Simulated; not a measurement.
The reference is Ir in the fcc (Cu type) structure (space group Fm-3m, No. 225; a = 3.871 Å). Axes: x, y, z lie along the cube axes.

Perturbation: biaxial strain −1.51 %, plane normal [001] (Cartesian); in-plane vectors clamped, the third vector and the atoms free.

Levels (PAW): PBE (420 eV, spin-orbit coupling left out); r2SCAN (500 eV, no SOC).

The geometry is relaxed with PBE.

| Quantity | Result |
|---|---|
| PBE pressure | 7.0 GPa |

With r2SCAN at the same geometry, the pressure shrinks by 7.5 GPa, from 7.0 GPa to -0.6 GPa.

Single points use the geometry relaxed with PBE. Their cutoffs differ, which shifts pressures a little. Relaxations started from symmetric cells, and stability against distortions was not tested. All final runs are without spin polarisation.
